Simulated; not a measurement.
Step 3 of the relaxation of B on the Si site + 1 H in alpha quartz, charge 0: positions (Å) and forces (eV/Å). Computed with PBE, PAW (plane waves to 420 eV). Γ-point k-points, no spin polarisation. The relaxation began from host sites, with small random moves. Other starts of this defect can end lower.

```
244
Lattice="15.0634 0.0000 0.0000 -7.5317 13.0453 0.0000 0.0000 0.0000 16.5285" Properties=species:S:1:pos:R:3:forces:R:3 pbc="T T T"
B     -1.4528     2.1432     1.9667   -1.0302    0.1068    0.4127
Si     2.3852    -0.0072     3.6809    0.1442   -0.1922    0.0338
Si     1.3175     2.3034    -0.0582   -0.0089    5.3128   -4.7705
O     -1.1108     3.1476     2.8433    0.8147    1.3807    1.0496
O      0.1407     1.7772     1.1640    1.4613    1.5299   -2.8397
O      1.4249     1.0899     4.3737    0.0257    0.1782    0.2119
O      0.7451     3.6017     4.7693    0.0894    0.1332   -0.2569
O      3.3278     0.6862     2.5358   -0.1003    0.0428   -0.0437
O      2.7296     2.5419     0.7042   -0.1136   -0.2752    0.2600
Si    -1.2011     2.0669     7.3456    0.1088    0.0586    0.0364
Si     2.3906    -0.0009     9.1767   -0.0538    0.0866   -0.0452
Si     1.2963     2.2691     5.5031   -0.1030   -0.2111   -0.2093
O     -1.0721     3.2294     8.4832   -0.0241   -0.0072   -0.0519
O      0.2440     1.7983     6.6483   -0.0539   -0.0602    0.1113
O      1.4380     1.1084     9.8903    0.0221   -0.0459    0.0051
O      0.8275     3.6517    10.3089    0.0110    0.0536    0.0230
O      3.3271     0.7005     8.0438    0.0184   -0.0071    0.0129
O      2.7423     2.5485     6.1958    0.0715    0.0212    0.0420
Si    -1.1973     2.0685    12.8522    0.0149    0.0110    0.0603
Si     2.4054    -0.0165    14.6829    0.0875    0.0962   -0.1168
Si     1.3143     2.2752    11.0177    0.0034   -0.0475    0.0046
O     -1.0710     3.2367    13.9851    0.0228   -0.0328    0.0132
O      0.2508     1.8046    12.1597    0.0020    0.0066   -0.0197
O      1.4541     1.1324    15.3758   -0.0577   -0.3338   -0.0009
O      0.8076     3.6862    15.8401   -0.0139    0.1540   -0.3189
O      3.3418     0.6907    13.5607    0.0195    0.0233   -0.0128
O      2.7580     2.5406    11.7205   -0.0075    0.0161    0.0121
Si    -3.7110     6.4183     1.8378    0.1271    0.0172    0.0304
Si    -0.1707     4.2694     3.5848   -0.7042   -0.3877    0.1740
Si    -1.2029     6.6265     0.0042    0.1219    0.0550   -0.0117
O     -3.5828     7.5879     2.9626   -0.0705   -0.0138   -0.0074
O     -2.2657     6.1559     1.1370   -0.0986   -0.0111    0.0103
O     -1.1033     5.3942     4.3405    0.0132    0.0586    0.0119
O     -1.6761     7.9723     4.7864   -0.0179   -0.0031   -0.0449
O      0.7993     5.0336     2.5292    0.1958   -0.0318   -0.2068
O      0.2412     6.8923     0.7047   -0.0533    0.0332   -0.0931
Si    -3.6990     6.4126     7.3362    0.0936   -0.0283   -0.0832
Si    -0.1207     4.3464     9.1806   -0.0135   -0.0416    0.0041
Si    -1.1958     6.5743     5.4715   -0.0351   -0.1904   -0.0880
O     -3.5691     7.5820     8.4627   -0.0097   -0.0202    0.0262
O     -2.2642     6.1268     6.6234   -0.0377    0.0250   -0.0156
O     -1.0697     5.4585     9.8917   -0.0039   -0.0238   -0.0228
O     -1.6782     8.0058    10.3103   -0.0545    0.0113    0.0154
O      0.8228     5.0399     8.0506    0.0069   -0.0154    0.0226
O      0.2423     6.8614     6.1825   -0.0090   -0.0720    0.0104
Si    -3.7040     6.4112    12.8667   -0.0956   -0.0356    0.0195
Si    -0.1335     4.3648    14.6786   -0.0505   -0.0157    0.1099
Si    -1.2000     6.6247    11.0182    0.0257   -0.0413    0.0939
O     -3.5859     7.5873    13.9893    0.0583    0.0026   -0.0050
O     -2.2680     6.1460    12.1537    0.0486    0.0485   -0.0667
O     -1.0782     5.4736    15.3888   -0.0429   -0.0084   -0.0194
O     -1.6784     8.0099    15.8205   -0.0038   -0.0148    0.0602
O      0.8233     5.0424    13.5557    0.0906    0.0602   -0.0369
O      0.2372     6.8963    11.7298   -0.0143    0.0343   -0.0461
Si    -6.2161    10.7563     1.8348    0.0152   -0.0072   -0.0330
Si    -2.6240     8.6882     3.6734    0.0945   -0.0505   -0.0618
Si    -3.7038    10.9664     0.0009    0.1080    0.0140    0.0003
O     -6.0884    11.9268     2.9590    0.0182    0.0196    0.0140
O     -4.7745    10.4968     1.1281   -0.0243   -0.0225    0.0365
O     -3.5748     9.8021     4.3794    0.0262    0.0384    0.0547
O     -4.1848    12.3520     4.8050   -0.0879    0.0972   -0.1568
O     -1.6777     9.3828     2.5396   -0.0560    0.0154    0.0450
O     -2.2644    11.2455     0.7055   -0.0811   -0.0084   -0.0580
Si    -6.2232    10.7713     7.3356   -0.0534    0.0708   -0.0548
Si    -2.6260     8.6948     9.1791    0.0476   -0.0265   -0.0686
Si    -3.7039    10.9698     5.5084    0.0256   -0.1136    0.1033
O     -6.0980    11.9418     8.4634    0.0060   -0.0659    0.0153
O     -4.7802    10.4980     6.6376    0.0236    0.0043   -0.0375
O     -3.5856     9.8014     9.8855    0.0109    0.0052    0.0028
O     -4.1908    12.3528    10.3044    0.0034   -0.0299   -0.0094
O     -1.6754     9.3856     8.0525   -0.0097    0.0562    0.0213
O     -2.2684    11.2409     6.2218   -0.0250    0.0087   -0.0491
Si    -6.2205    10.7636    12.8501    0.0211   -0.0061   -0.0930
Si    -2.6226     8.6958    14.6888   -0.0901    0.0178   -0.0085
Si    -3.7082    10.9706    11.0118    0.0131    0.0017    0.0149
O     -6.0857    11.9280    13.9853   -0.0763   -0.0080    0.0343
O     -4.7807    10.5019    12.1445    0.0018   -0.0063    0.0168
O     -3.5796     9.8122    15.3916    0.0359   -0.0281   -0.0325
O     -4.1904    12.3553    15.8247   -0.0513    0.0199    0.0745
O     -1.6763     9.3869    13.5597   -0.0097    0.0413   -0.0269
O     -2.2718    11.2408    11.7247   -0.0199    0.0068   -0.0444
Si     3.8285     2.0672     1.8460    0.0724    0.0304    0.0042
Si     7.4158     0.0032     3.6679    0.0548   -0.0780   -0.0101
Si     6.3434     2.2766    -0.0030    0.0287   -0.0851    0.0872
O      3.9409     3.2337     2.9690    0.0248    0.0555   -0.0553
O      5.2581     1.8038     1.1279   -0.0096    0.0519   -0.1097
O      6.4661     1.1148     4.3769   -0.0286    0.0221   -0.0161
O      5.8435     3.6537     4.7980    0.0167    0.0182    0.0199
O      8.3662     0.6847     2.5352   -0.0321    0.0572   -0.0129
O      7.7814     2.5360     0.7071    0.0383   -0.0038   -0.0092
Si     3.8173     2.0782     7.3339   -0.1195    0.0098   -0.0345
Si     7.4164    -0.0002     9.1817    0.0507    0.0380    0.0578
Si     6.3352     2.2774     5.5098    0.0046   -0.0572    0.0046
O      3.9446     3.2442     8.4647    0.0269   -0.0040   -0.0050
O      5.2573     1.7975     6.6344    0.0123    0.0468   -0.0430
O      6.4710     1.1166     9.8929    0.0157   -0.0225    0.0118
O      5.8522     3.6572    10.3106   -0.0456   -0.0077   -0.0024
O      8.3629     0.6913     8.0526   -0.0106    0.0095   -0.0184
O      7.7701     2.5506     6.2189    0.0160   -0.0076    0.0476
Si     3.8308     2.0734    12.8508   -0.0744    0.0046    0.0152
Si     7.4170    -0.0033    14.6923    0.0973    0.0148   -0.0381
Si     6.3475     2.2813    11.0234   -0.0434    0.0005   -0.0185
O      3.9446     3.2350    13.9901   -0.0123   -0.0427   -0.0279
O      5.2688     1.8040    12.1514    0.0903    0.0195   -0.0267
O      6.4655     1.1110    15.3969   -0.0530   -0.0122    0.0113
O      5.8486     3.6522    15.8208   -0.0367    0.0673   -0.0392
O      8.3675     0.6885    13.5650   -0.0458   -0.0187   -0.0121
O      7.7824     2.5574    11.7370    0.0237   -0.0212    0.0945
Si     1.3100     6.4141     1.8334   -0.1705    0.0079    0.2191
Si     4.9032     4.3515     3.6708   -0.0981   -0.0366    0.0261
Si     3.8255     6.6238     0.0011   -0.0440    0.0258    0.0205
O      1.4383     7.5816     2.9687    0.0941   -0.0397   -0.1180
O      2.7492     6.1485     1.1288    0.0820   -0.0482   -0.0163
O      3.9432     5.4569     4.3742    0.0472   -0.0028   -0.0070
O      3.3388     8.0034     4.8000    0.0070    0.0008   -0.0061
O      5.8439     5.0383     2.5363    0.0187   -0.0058   -0.0368
O      5.2641     6.8965     0.7055    0.0097   -0.0267   -0.0008
Si     1.3070     6.4148     7.3333   -0.0146    0.0515   -0.0902
Si     4.9018     4.3478     9.1797    0.0374    0.0035    0.0022
Si     3.8212     6.6223     5.5074   -0.0299    0.0197   -0.0029
O      1.4393     7.5909     8.4552    0.0084    0.0123   -0.0297
O      2.7501     6.1435     6.6346    0.0113   -0.0147    0.0184
O      3.9464     5.4589     9.8849    0.0204   -0.0205    0.0342
O      3.3382     8.0053    10.3027    0.0074   -0.0476   -0.0024
O      5.8517     5.0427     8.0550    0.0106    0.0037   -0.0155
O      5.2577     6.8925     6.2183    0.0094   -0.0085   -0.0329
Si     1.3147     6.4307    12.8543   -0.0557   -0.0970    0.0298
Si     4.9033     4.3483    14.6880    0.0660   -0.0364    0.0863
Si     3.8250     6.6255    11.0144   -0.0937    0.0417   -0.0466
O      1.4380     7.5861    13.9928    0.0496    0.0522    0.0052
O      2.7516     6.1557    12.1479    0.0222    0.0090   -0.0138
O      3.9507     5.4524    15.4042   -0.0073    0.0027   -0.0157
O      3.3395     8.0029    15.8229    0.0032    0.0080   -0.0261
O      5.8499     5.0343    13.5586   -0.0117    0.0261   -0.0264
O      5.2602     6.8952    11.7248    0.0618   -0.0113    0.0498
Si    -1.1971    10.7677     1.8388    0.1461   -0.0239    0.0478
Si     2.3945     8.6985     3.6688   -0.0337    0.0167    0.0282
Si     1.3183    10.9754     0.0088    0.1272   -0.0465   -0.0396
O     -1.0742    11.9335     2.9696   -0.0174    0.0265   -0.0326
O      0.2490    10.4988     1.1389   -0.0891    0.0341    0.0182
O      1.4348     9.8041     4.3788    0.0191   -0.0306   -0.0141
O      0.8232    12.3496     4.7983   -0.0174    0.0439    0.0077
O      3.3470     9.4122     2.5558   -0.0280    0.0484    0.0349
O      2.7635    11.2441     0.7045   -0.0512   -0.0081    0.0080
Si    -1.1920    10.7691     7.3474   -0.0293   -0.0235    0.0678
Si     2.3982     8.6985     9.1657   -0.0552   -0.0032    0.0290
Si     1.3121    10.9725     5.5047    0.0166   -0.0241    0.0594
O     -1.0737    11.9361     8.4808    0.0033   -0.0447   -0.0503
O      0.2453    10.4961     6.6426    0.0309    0.0449   -0.0388
O      1.4391     9.8031     9.8826    0.0721    0.0101   -0.0249
O      0.8306    12.3534    10.3147   -0.0203   -0.0014   -0.0392
O      3.3520     9.3932     8.0431    0.0040    0.0173   -0.0401
O      2.7496    11.2506     6.2103   -0.0746   -0.0182   -0.0355
Si    -1.1943    10.7698    12.8495    0.0481   -0.0880    0.0295
Si     2.3941     8.7021    14.6949   -0.0002   -0.0866   -0.0118
Si     1.3181    10.9693    11.0136   -0.0153   -0.0235    0.0564
O     -1.0684    11.9360    13.9791   -0.0178    0.0059    0.0201
O      0.2454    10.4927    12.1464   -0.0128    0.0392   -0.0383
O      1.4442     9.8110    15.4022   -0.0399    0.0459    0.0457
O      0.8314    12.3517    15.8223   -0.0386    0.0096    0.0237
O      3.3396     9.3892    13.5608    0.0124    0.0399    0.0179
O      2.7537    11.2452    11.7278   -0.0095   -0.0316   -0.0308
Si     8.8614     2.0730     1.8401    0.1245   -0.0676    0.0442
Si    12.4957     0.0958     3.5935   -0.2102   -0.2127    0.3024
Si    11.4516     2.2671     0.0834    0.0322    0.3544    0.0346
O      8.9655     3.2374     2.9716   -0.0386    0.1086    0.0713
O     10.3298     1.8240     1.1883   -0.0935   -0.0877   -0.1601
O     11.4717     1.1022     4.3803    0.1988    0.0595   -0.1508
O     10.8688     3.6561     4.8032   -0.0178    0.0805    0.0055
O     13.3828     0.8718     2.4751   -0.5115   -1.1286    0.8697
O     12.8699     2.5169     0.8510   -0.7395    0.2456   -1.0366
Si     8.8504     2.0727     7.3443   -0.0668   -0.0263   -0.0380
Si    12.4336    -0.0051     9.1810    0.0922    0.0691    0.0066
Si    11.3590     2.2720     5.4988   -0.0936   -0.0766    0.0918
O      8.9736     3.2354     8.4783    0.0076   -0.0027   -0.0033
O     10.2807     1.7969     6.6315    0.0792    0.0558   -0.0329
O     11.4868     1.1102     9.8900   -0.0477   -0.0466   -0.0636
O     10.8751     3.6613    10.3167   -0.0365   -0.0151   -0.0659
O     13.3823     0.6862     8.0531   -0.0275   -0.0377    0.0207
O     12.7934     2.5401     6.2171   -0.0356    0.0300   -0.0326
Si     8.8575     2.0723    12.8677   -0.0136    0.0822    0.0273
Si    12.4383     0.0077    14.7031    0.0224   -0.0790   -0.0021
Si    11.3565     2.2750    11.0146    0.0891    0.0729    0.1371
O      9.0049     3.2191    14.0164    0.0475   -0.0016    0.0200
O     10.2914     1.8055    12.1535    0.0276   -0.0298   -0.0602
O     11.5279     1.1426    15.4213    0.0520    0.0439    0.2383
O     10.9300     3.6480    15.8729    0.0645   -0.1183    0.0121
O     13.3868     0.6867    13.5628    0.0250    0.0059    0.0078
O     12.8000     2.5450    11.7222   -0.0736   -0.0179   -0.0553
Si     6.3381     6.4201     1.8336   -0.0237    0.0715    0.0611
Si     9.9222     4.3511     3.6760    0.0000   -0.1430   -0.0296
Si     8.8528     6.6178    -0.0033    0.0453   -0.0803    0.0798
O      6.4572     7.5834     2.9694    0.0043   -0.0584   -0.0285
O      7.7782     6.1533     1.1325    0.0039   -0.0193   -0.0502
O      8.9635     5.4582     4.3816    0.0029    0.0760    0.0246
O      8.3591     8.0124     4.8069   -0.0490    0.0102   -0.0394
O     10.8702     5.0391     2.5454   -0.0476    0.0243   -0.0013
O     10.2874     6.8988     0.7070   -0.0323    0.0192   -0.0210
Si     6.3344     6.4246     7.3462   -0.0463    0.0021    0.0378
Si     9.9279     4.3477     9.1799    0.0918   -0.0208    0.0380
Si     8.8461     6.6291     5.5099    0.0028   -0.0490   -0.0546
O      6.4566     7.5904     8.4774    0.0167   -0.0148   -0.0180
O      7.7713     6.1568     6.6379    0.0265   -0.0007    0.0241
O      8.9782     5.4570     9.8910   -0.0211    0.0460   -0.0153
O      8.3589     8.0013    10.3115    0.0311    0.0288   -0.0001
O     10.8768     5.0335     8.0475   -0.0438    0.0281    0.0240
O     10.2894     6.8931     6.2090   -0.0135   -0.0111    0.0316
Si     6.3357     6.4182    12.8528   -0.0688   -0.0301   -0.0551
Si     9.9711     4.3202    14.7322    0.1261   -0.0465    0.0349
Si     8.8482     6.6223    11.0207   -0.0233   -0.0518   -0.0254
O      6.4622     7.5760    13.9883    0.0086    0.0271   -0.0009
O      7.7681     6.1431    12.1417    0.0363    0.0193    0.0020
O      9.0019     5.4396    15.4127   -0.0215   -0.0070    0.0450
O      8.3630     7.9961    15.8192   -0.0152    0.0236   -0.1036
O     10.8937     5.0256    13.5818   -0.0050    0.0233    0.0379
O     10.2820     6.8878    11.7370    0.0446   -0.0412    0.0617
Si     3.8407    10.7925     1.8439    0.0026    0.0508   -0.0182
Si     7.4100     8.6972     3.6717    0.0014    0.0685    0.0688
Si     6.3369    10.9652     0.0010    0.0721   -0.0822    0.0046
O      3.9937    11.9900     2.9341    0.2537    0.0712   -0.1228
O      5.2753    10.4913     1.1340   -0.0475   -0.0720    0.0518
O      6.4604     9.8256     4.3570    0.0327    0.0255    0.0056
O      5.8780    12.4032     4.7545    0.0822    0.0141   -0.2931
O      8.3637     9.3766     2.5379    0.0120   -0.0102   -0.0211
O      7.7857    11.2370     0.6975   -0.0453    0.0230   -0.0263
Si     3.8298    10.7767     7.3272    0.0589    0.0037    0.0828
Si     7.4145     8.6991     9.1823   -0.0383   -0.0219   -0.0180
Si     6.3374    11.0142     5.4703   -0.0699   -0.0034    0.0081
O      3.9538    11.9307     8.4734   -0.0437   -0.0567   -0.0333
O      5.2667    10.5290     6.6076    0.0034    0.0949   -0.0752
O      6.4567     9.8046     9.8946    0.0330   -0.0127   -0.0155
O      5.8496    12.3569    10.3172   -0.0182   -0.0414   -0.0211
O      8.3555     9.3910     8.0469   -0.0173    0.0279    0.0336
O      7.7769    11.2497     6.1966    0.0184   -0.0038    0.0193
Si     3.8244    10.7769    12.8625   -0.0215    0.0717    0.0345
Si     7.4168     8.6902    14.6881    0.0220   -0.0627    0.0632
Si     6.3329    10.9734    11.0199   -0.0009    0.0593    0.0437
O      3.9414    11.9482    13.9922    0.0103    0.0103   -0.0174
O      5.2678    10.5105    12.1621    0.0020   -0.0147   -0.0132
O      6.4699     9.8000    15.3970   -0.0362    0.0530    0.0384
O      5.8373    12.3350    15.8284    0.0713    0.1121   -0.1326
O      8.3562     9.3822    13.5518    0.0196    0.0071    0.0135
O      7.7774    11.2463    11.7193   -0.0199   -0.0147    0.0315
H      1.0217     1.4817     0.9511    0.0611   -6.6997    6.9399
```

The cell's energy here lies 4.08 eV above the relaxed end, reached after 21 steps.
